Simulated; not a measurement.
Take Re in the hcp (Mg type) structure (space group P6_3/mmc, No. 194; a = 2.752 Å, c = 4.440 Å; relaxed with 0.1 eV smearing) as the base. Axes: x lies along a and z along c of the hexagonal cell.

Computed with an electronic-structure code, PBEsol, PAW, cutoff 420 eV, no SOC.

Strains are applied to the cell and any free atomic positions relax.

One change was made to it. Results:

The energy goes up by 20 meV/atom; the shortest interatomic distance shrinks by 0.047 Å to 2.683 Å.

Question: What was done to the base?
(A) uniaxial strain ε_xx = +1.00 %
(B) uniaxial strain ε_xx = −2.00 %
(C) uniaxial strain ε_xx = +1.50 %
(D) uniaxial strain ε_xx = −2.50 %
(E) uniaxial strain ε_xx = −1.50 %

Answer: D, uniaxial strain ε_xx = −2.50 %. For comparison, the energy relative to the base in the other runs: uniaxial strain ε_xx = +1.00 % gives +2.8 meV/atom; uniaxial strain ε_xx = −2.00 % gives +12 meV/atom; uniaxial strain ε_xx = −1.50 % gives +6.9 meV/atom; uniaxial strain ε_xx = +1.50 % gives +6.2 meV/atom.

Whether these cells are dynamically stable was not tested. All final runs are without spin polarisation.
